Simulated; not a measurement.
The reference is MoS2 in the 2H-MoS2 type structure (space group P6_3/mmc, No. 194; layered, stacked along the Cartesian z axis).

```
CELL_PARAMETERS angstrom
      3.14937     0.00000     0.00000
     -1.57469     2.72744     0.00000
      0.00000     0.00000    12.09029
ATOMIC_POSITIONS crystal
  Mo 0.33333 0.66667 0.25000
  Mo 0.66667 0.33333 0.75000
  S  0.33333 0.66667 0.62049
  S  0.66667 0.33333 0.12049
  S  0.66667 0.33333 0.37951
  S  0.33333 0.66667 0.87951
```

The other end (x = 1) is MoTe2 (space group P6_3/mmc, No. 194; layered, stacked along the Cartesian z axis): 24.17 Å³/atom, gap 0.60 eV.

Calculations: Kohn–Sham DFT with the PBE-D3(BJ) functional, run with PAW and 420 eV plane waves, scalar-relativistic without spin-orbit coupling.

Base values:

```
Item                                   Value
---------------------  ---------------------
Volume per atom                     17.31 Å³
Valence-band top at Γ  0.00, -1.11, -1.28 eV
```

It is then changed as follows: a fraction x = 0.25 of the S sites is given to Te, ordered in a cell of 12 atoms (starting symmetry P2_1/m) and fully relaxed.

Tabulated Pauling electronegativity and covalent radius: S 2.58, 1.05 Å; Te 2.10, 1.38 Å.

Starting cell:

```yaml
crystal:
  lattice:
    - [-1.62507, -2.81471, 0.00000]
    - [-4.87522, 2.81471, 0.00000]
    - [0.00000, 0.00000, -12.47713]
  atoms:
    - { symbol: Mo, position: [0.50000, 0.16667, 0.75000] }
    - { symbol: Mo, position: [0.00000, 0.66667, 0.75000] }
    - { symbol: Mo, position: [0.50000, 0.83333, 0.25000] }
    - { symbol: Mo, position: [0.00000, 0.33333, 0.25000] }
    - { symbol: S, position: [0.50000, 0.16667, 0.37951] }
    - { symbol: Te, position: [0.00000, 0.66667, 0.37951] }
    - { symbol: S, position: [0.50000, 0.83333, 0.87951] }
    - { symbol: S, position: [0.00000, 0.33333, 0.87951] }
    - { symbol: Te, position: [0.50000, 0.83333, 0.62049] }
    - { symbol: S, position: [0.00000, 0.33333, 0.62049] }
    - { symbol: S, position: [0.50000, 0.16667, 0.12049] }
    - { symbol: S, position: [0.00000, 0.66667, 0.12049] }
```

**Question.** Predict the new volume per atom.

**Answer.** The volume per atom goes up by 1.89 Å³ (17.31 Å³ → 19.20 Å³).

**Question.** How does this affect the valence-band top at Γ?

**Answer.** The valence-band top at Γ (three highest levels, from the VBM) goes from 0.00, -1.11, -1.28 eV to 0.00, -0.80, -0.98 eV. The alloy cell is doubled in the plane, which folds states from an M point of the MoS2 zone onto Γ, so the lower levels need not be the same states and their change is not a pure effect of Te.

These are small ordered cells, not random alloys; other orderings at the same x differ. Spin-orbit coupling, missing from the scalar runs, can matter with Te. Stability against distortions was not tested. The program warned that a D3 coordination switch lies within reach, so dispersion energies are less smooth here.
